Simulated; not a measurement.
Computed paths: interstitial Li in rock-salt SrO, charge state +1

Consider interstitial Li in rock-salt SrO, charge state +1. Method: PBE, PAW (plane waves to 420 eV).

Settings: 64 host sites, the relaxed PBE lattice, the Γ point alone, smearing 0.01 eV, spin-restricted, no image-charge correction. No zero-point or tunnelling terms. The charge state is imposed; whether it is stable for some Fermi level was not computed. Sites that were not tried may lie lower.

Barriers: single points on a 2×2×2 k-point mesh shifted by half a step at the bands' geometries.

```tsv
Route	Start site over the lowest site run (eV)	Hop (Å)	Forward barrier (eV)	Backward barrier (eV)	Neighbours at the start	Neighbours at the saddle	Saddle order	Forward, on the band's own sampling (eV)
a direct jump of one Li atom	0.00	2.60	0.78	0.78	4 O at 2.03; 4 Sr at 2.49 Å	2 O at 1.75 Å	not checked, on a symmetry element	0.79
```

Paths come from climbing-image nudged elastic band runs.  A band can be held on a symmetry element, so unchecked saddle points there may be too high.

The whole set of runs took very roughly 0.28 core-hours.
